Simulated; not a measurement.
**Response to strain in InBi**

The reference is InBi (space group P4/nmm, No. 129; a = 4.922 Å, c = 4.860 Å; relaxed with 0.1 eV smearing). Axes: x, y, z lie along a, b, c of the conventional cell.

Strains are applied to the cell and any free atomic positions relax; under biaxial strain the out-of-plane vector relaxes too.

All numbers come from PBE-D3(BJ) (PAW, spin-orbit coupling left out), earlier PAW set.

Notes on the quantities. energy relative to the base: free energy F; pressure: mean of the normal stresses, compression positive.

```tsv
variant	energy relative to the base	pressure	space group
base	0 meV/atom	0.0 GPa	P4/nmm (No. 129)
biaxial strain −3.27 %, plane normal [001], relaxed out of plane	+9.7 meV/atom	1.0 GPa	P4/nmm (No. 129)
biaxial strain +0.83 %, plane normal [001], relaxed out of plane	+0.6 meV/atom	-0.3 GPa	P4/nmm (No. 129)
biaxial strain +1.21 %, plane normal [001], relaxed out of plane	+1.3 meV/atom	-0.4 GPa	P4/nmm (No. 129)
biaxial strain +3.82 %, plane normal [001], relaxed out of plane	+12 meV/atom	-1.1 GPa	P4/nmm (No. 129)
isotropic strain −2.69 %	+28 meV/atom	4.2 GPa	P4/nmm (No. 129)
isotropic strain +2.04 %	?	?	P4/nmm (No. 129)
isotropic strain +2.42 %	+18 meV/atom	-2.5 GPa	P4/nmm (No. 129)
uniaxial strain ε_zz = +4.77 %	+7.9 meV/atom	-1.4 GPa	P4/nmm (No. 129)
tensor shear ε_xy = +0.71 %	+0.4 meV/atom	0.0 GPa	Cmme (No. 67)
```

### Question
Some entries are withheld; estimate them.

### Answer

- isotropic strain +2.04 %, energy relative to the base: +13 meV/atom
- isotropic strain +2.04 %, pressure: -2.2 GPa

No phonon test of stability was made.
